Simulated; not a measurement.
C under a change: pressure 0.3 GPa

The parent structure is C (space group P-3m1, No. 164; a = 2.455 Å, c = 24.125 Å; a cell from a computed database, its experimental status unchecked; a bilayer of graphene with vacuum between its periodic images, stacked along the Cartesian z axis).

Now apply this change: cell and atoms relaxed at a pressure of 0.3 GPa.

Level of theory: DFT with r2SCAN+rVV10, PAW potentials and a 500 eV plane-wave cutoff, no spin-orbit coupling. Γ-centred 15×15×2 mesh, Fermi–Dirac width 0.05 eV.

* **Density**: 2.30 g/cm³ (base 0.63 g/cm³, vacuum included)
* **Space group**: P6_3/mmc (No. 194) (base P-3m1 (No. 164))
* **Shortest interatomic distance**: 141.7 pm (base 141.8 pm)
* **Enthalpy H = E + PV relative to the base's energy**: -0.02 eV/atom
* **Band gap**: zero (base zero)

Final structure:

```yaml
crystal:
  lattice:
    - [2.45475, 0.00000, 0.00000]
    - [-1.22738, 2.12588, 0.00000]
    - [0.00000, 0.00000, 6.63699]
  atoms:
    - { symbol: C, position: [0.00000, 0.00000, 0.75000] }
    - { symbol: C, position: [0.00000, 0.00000, 0.25000] }
    - { symbol: C, position: [0.33333, 0.66667, 0.25000] }
    - { symbol: C, position: [0.66667, 0.33333, 0.75000] }
```

The mesh was chosen for an insulator and is coarse for the gapless case. From pressure 0.3 GPa on, the axis ratios lie over 15 % from the base's, so the cell there is far from its starting form. Load acts through the strain it causes; cell and atoms are relaxed under it. Stability against distortions was not tested. Between 0 GPa and 0.3 GPa the vacuum closes and the separate bilayers join into AB-stacked graphite; the jump in density comes from this, not from the compression of a solid. The parent bilayer is not the bulk structure that C has at room temperature and ambient pressure; the final structure, graphite, is.
